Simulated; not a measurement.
# Cl on the 1x1 (0001) surface of hexagonal WC (cut with top plane W), one in a 2x1 cell, started at the site 'bridge W-W (span 2.9 Å)'

Host crystal: hexagonal WC, a metal or without a clear band gap (PBE).

Method: PBE (plane waves to 420 eV, PAW).

Set-up: 15 atoms, 8.4 Å thick at the start under the adsorbate (thin: gaps and levels are the slab's own); mesh 6x12x1; 0.1 eV smearing; dipole correction on; 6 atoms held, the rest relaxed; held to the start's symmetry, so lower structures may exist; no spin, no spin-orbit, no U, no dispersion correction. At the end it is bonded to 3 W. In PBE it is, or lies within 0.03 eV of, the lowest of the starts that converged.

* **adsorption energy against ½ Cl2(g)**: -2.38 eV
* **work function of the top face**: 3.48 eV
* **change of the work function**: -1.41 eV
* **change of the step from the bottom to the top vacuum level, against the clean slab**: -1.39 eV
* **energy released by relaxation**: 0.78 eV
* **height of the binding atom over the mean of the host atoms within 0.3 Å of the top one**: 1.810 Å
* **nearest host atoms of the binding atom**: three W at 2.49 to 2.50 Å, C at 3.15 Å
* **largest move of a host atom**: 0.05 Å
* **note**: in the relaxation the adsorbate left its starting site by 0.9 Å
* **cost**: about 18 core-minutes (a rough figure)

A negative adsorption energy means that the adsorbate is more stable on the surface than in its reference.
